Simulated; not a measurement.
## Ladder of methods for the band gap of MgCl2 (R-3m, No. 166)

Reference value: 7.5 eV (measured, temperature not stated, not corrected to a static lattice; as tabulated in Aguado et al. (1999), arXiv:cond-mat/9901145).

```tsv
level (code)	value (eV)	cell (Å³/atom)
LDA	5.36	20.94
PBE	(withheld)	26.42
PBE-D3(BJ)	5.57	22.26
PBE-D4	5.55	22.58
r²SCAN	6.47	23.28
r²SCAN-D4	6.44	22.43
r²SCAN+rVV10	6.35	22.14
PBE0	(withheld)	23.28
```

Question: Complete the blanks.

Answer: 
- PBE, value (eV): 5.66
- PBE0, value (eV): 7.75

Differences against the reference: LDA -2.14 eV, PBE -1.84 eV, PBE-D3(BJ) -1.93 eV, PBE-D4 -1.95 eV, r²SCAN -1.03 eV, r²SCAN-D4 -1.06 eV, r²SCAN+rVV10 -1.15 eV, PBE0 +0.25 eV.

Nearest, and too close to rank with a margin of 0.53 eV (twice that across the reference) picked here for doubts on the reference and the settings, and for temperature and zero-point motion: PBE0 (+0.25 eV), r²SCAN (-1.03 eV), r²SCAN-D4 (-1.06 eV), r²SCAN+rVV10 (-1.15 eV). Farthest off, and too close to rank by the same margin: LDA (-2.14 eV), PBE-D4 (-1.95 eV), PBE-D3(BJ) (-1.93 eV), PBE (-1.84 eV). Of all the levels only PBE0 lands within 1 eV.

Semilocal Kohn–Sham gaps run low as a rule, and all computed values are for a static lattice, while measured ones hold electron–phonon shifts unless said otherwise.  LDA, PBE, PBE-D3(BJ), PBE-D4, r²SCAN, r²SCAN-D4, r²SCAN+rVV10, PBE0: the gap is read on the k mesh or supercell of the run alone and can be too large. LDA, PBE, PBE-D3(BJ), PBE-D4, r²SCAN, r²SCAN-D4, r²SCAN+rVV10: the relaxation could not lower the start's symmetry, so the cell can be a saddle point above a distorted one. Values are at the level's own equilibrium cell; PBE0 at the r²SCAN cell. K meshes differ between the levels. The program's density-functional and Hartree–Fock values are scalar-relativistic unless marked +SOC, with PAW data made under PBE.

Differences are worked out from the printed values.
